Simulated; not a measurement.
Base system: CaS in the rock salt structure (space group Fm-3m, No. 225; a = 5.712 Å). Axes: x, y, z lie along the cube axes.

The values are results of an electronic-structure code, PBE, PAW, cutoff 420 eV, spin-orbit coupling left out, not measurements.

The change: tensor shear ε_xy = +1.71 % (engineering shear γ = 0.0342); the atoms relax in the strained cell.

Question: Predict the stress tensor and what it implies for the stiffness.

Answer: Stress of the strained cell less that of the base (GPa, compression positive):
```
   0.02   -1.15    0.00
  -1.15    0.02    0.00
   0.00    0.00   -0.03
```

Then −Δσ/γ with γ = 2ε = 0.0342 gives secant stiffness values (nonlinear terms included at this strain): C66 ≈ 34 GPa.

Whether these cells are dynamically stable was not tested.
